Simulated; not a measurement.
BP, element substitutions

Start from BP in the zinc blende structure (space group F-43m, No. 216; a = 4.520 Å).

Each row replaces one element on all its sites; cell and atoms are relaxed, and both products stay in the zinc blende structure, where symmetry makes the forces on the atoms vanish. A distortion that lowers the symmetry could change their gaps.

Levels (PAW, earlier PAW set): PBEsol (420 eV, spin-orbit coupling left out); r2SCAN (500 eV, no spin-orbit coupling); PBEsol+SOC (420 eV, noncollinear with spin-orbit coupling).

Band gaps by level, all at the geometries relaxed with PBEsol:

```tsv
case	PBEsol	r2SCAN	PBEsol+SOC
base	1.11 eV	1.39 eV	1.10 eV
B → N	zero	zero	zero
P → Bi	0.43 eV	0.52 eV	0.24 eV
```

Single points use the geometry relaxed with PBEsol. Differences between runs with and without spin-orbit coupling are approximate. With Bi present, leaving out spin-orbit coupling can change the band edges. No phonon test of stability was made. As relaxed here, PN and BiB are hypothetical phases, not in the database extracts checked. The runs without spin-orbit coupling are not spin-polarised. A zero or small gap of BiB can be the functional's error rather than a property of the material.
